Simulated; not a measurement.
Cost and result by functional for the adsorption energy of H2O on monolayer 1H MoS2, one in a 3x3 cell, started at the site 'bridge S-S (span 3.2 Å)', in the program (plane waves, PAW). Single points on the PBE structure, on one kind of machine; costs are rough ratios of the slab run's core time (references not counted) to the cheapest single point. r2SCAN's cost holds its higher cutoff (500 against 420 eV). Differences are taken against HSE06 for comparison alone: no measured value is at hand, so the table doesn't rank accuracy. All four functionals ran on the same 2x2x1 k-mesh.

Host crystal: monolayer 1H MoS2, with a band gap (PBE, scalar-relativistic without spin-orbit coupling).

Set-up: 30 atoms; mesh 2x2x1; 0.01 eV smearing; dipole correction on; 1 atoms held, the rest relaxed; no symmetry held; no spin, no spin-orbit, no U, no dispersion correction. At the end no host atom lies within bonding distance. In PBE it is, or lies within 0.03 eV of, the lowest of the starts that converged. These notes are the PBE run's. Adsorption energies are against H2O(g). A negative adsorption energy means that the adsorbate is more stable on the surface than in its reference.

```
functional                     relative cost  adsorption energy (eV)  less HSE06 (eV)
-----------------------------  -------------  ----------------------  ---------------
RPBE                                       1                    0.00             0.03
r2SCAN                                     2                   -0.06            -0.03
HSE06                                     50                   -0.03             0.00
PBE (the relaxed run's value)              –                   -0.04            -0.01
```

The values span 0.06 eV, while the single points' costs differ by a factor of roughly 50. Differences are of unrounded values.

The program is a first-principles code.
